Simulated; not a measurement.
Starting structure for W on the 1x1 (10-10) surface of wurtzite AlN (cut with top plane Al + N), one in a 2x1 cell, started at the site 'top Al #2'.

Host crystal: wurtzite AlN, with a band gap (PBE, scalar-relativistic without spin-orbit coupling).

```xyz
33
Lattice="6.2605 0.0000 0.0000 0.0000 5.0182 0.0000 0.0000 0.0000 28.5000" Properties=species:S:1:pos:R:3 pbc="T T T"
Al     1.5651     5.1306     9.9986
Al     4.6954     5.1306     9.9986
N      1.5651     1.8725     9.7801
N      4.6954     1.8725     9.7801
Al     0.0000     2.4583    10.5517
Al     3.1303     2.4583    10.5517
N      0.0000     4.3731    10.6282
N      3.1303     4.3731    10.6282
Al     0.0000     5.0106    12.4874
Al     3.1303     5.0106    12.4874
N      0.0000     1.8946    12.4474
N      3.1303     1.8946    12.4474
Al     1.5651     2.4809    13.3250
Al     4.6954     2.4809    13.3250
N      1.5651     4.3993    13.3470
N      4.6954     4.3993    13.3470
Al     1.5651     4.9900    15.1750
Al     4.6954     4.9900    15.1750
N      1.5651     1.8903    15.1530
N      4.6954     1.8903    15.1530
Al     0.0000     2.5016    16.0126
Al     3.1303     2.5016    16.0126
N      0.0000     4.4037    16.0526
N      3.1303     4.4037    16.0526
Al     0.0000     4.9673    17.9483
Al     3.1303     4.9673    17.9483
N      0.0000     1.8640    17.8718
N      3.1303     1.8640    17.8718
Al     1.5651     2.6215    18.5014
Al     4.6954     2.6215    18.5014
N      1.5651     4.3816    18.7199
N      4.6954     4.3816    18.7199
W      0.0000     4.9673    20.8599
```

Calculation: PBE (plane waves to 420 eV, PAW).

Set-up: 33 atoms, 8.9 Å thick at the start under the adsorbate (thin: gaps and levels are the slab's own); mesh 3x4x1; 0.01 eV smearing; dipole correction on; 16 atoms held, the rest relaxed; symmetry of the start imposed; spin-polarised, no spin-orbit, no U, no dispersion correction. Held atoms (counted from 1): 1, 2, 3, 4, 5, 6, 7, 8, 9, 10, 11, 12, 13, 14, 15, 16.

Task: Which atoms move most when this structure relaxes, how far, and what energy is gained?

Result: the energy falls by 2.46 eV. The run ends with a moment of 2.0 μB a cell. At the end it is bonded to 3 Al + 2 N. In PBE this state lies 0.04 eV over the lowest of the starts that converged ('hollow Al-Al-N-N'). Moves over a fifth of the largest (Å, atoms counted from 1):

| atom | Δx | Δy | Δz |
|---|---|---|---|
| W33 | 0.00 | 0.37 | -0.74 |
| Al29 | -0.13 | -0.19 | 0.40 |
| Al30 | 0.13 | -0.19 | 0.40 |
| Al25 | 0.00 | 0.01 | -0.30 |
| N31 | -0.13 | 0.05 | 0.14 |
| N32 | 0.13 | 0.05 | 0.14 |
| N28 | 0.00 | 0.07 | 0.17 |

Path of the relaxation:

| step | E − E_final (eV) |
|---|---|
| 1 | 2.464 |
| 3 | 1.446 |
| 4 | 0.626 |
| 6 | 0.189 |
| 7 | 0.124 |
| 9 | 0.009 |
| 10 | 0.006 |
| 12 | 0.000 |
